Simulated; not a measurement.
The starting structures come from a database of crystals and need not be the phases stable at ambient conditions.

By LDA and PBEsol, the system below comes out a metal.

```xyz
2
Lattice="4.1240 0.0000 0.0000 -2.0620 3.5715 0.0000 2.0620 1.1905 1.6836" Properties=species:S:1:pos:R:3 pbc="T T T"
Si     0.0000     2.3810     0.8418
Ru     0.0000     0.0000     0.0000
```

Space group of this cell: Pm-3m, CsCl type. The cell is taken as given; by PBEsol its mean pressure is -1.7 GPa.

The current runs along the normal of the first two printed vectors, the (111) plane. All runs by the program, plane waves and PAW, without spin-orbit coupling; the base is PBEsol.

```json
[
 {"run": "base", "mean pressure (GPa)": "-1.7", "G/A, both spins (10¹⁵ S/m²)": "0.45"},
 {"run": "all lengths scaled by 0.98", "mean pressure (GPa)": "17.0", "G/A, both spins (10¹⁵ S/m²)": "0.45"},
 {"run": "all lengths scaled by 1.02", "mean pressure (GPa)": "-15.6", "G/A, both spins (10¹⁵ S/m²)": "0.45"},
 {"run": "lda in place of pbesol", "mean pressure (GPa)": "-6.4", "G/A, both spins (10¹⁵ S/m²)": "…"},
 {"run": "lengths across the current scaled by 1.02, ions clamped", "mean pressure (GPa)": "-11.3", "G/A, both spins (10¹⁵ S/m²)": "…"},
 {"run": "lengths along the current scaled by 1.03, ions clamped", "mean pressure (GPa)": "-8.9", "G/A, both spins (10¹⁵ S/m²)": "0.37"}
]
```

Q: What belongs in the gaps?

A: 
- lda in place of pbesol, G/A, both spins (10¹⁵ S/m²): 0.46
- lengths across the current scaled by 1.02, ions clamped, G/A, both spins (10¹⁵ S/m²): 0.44
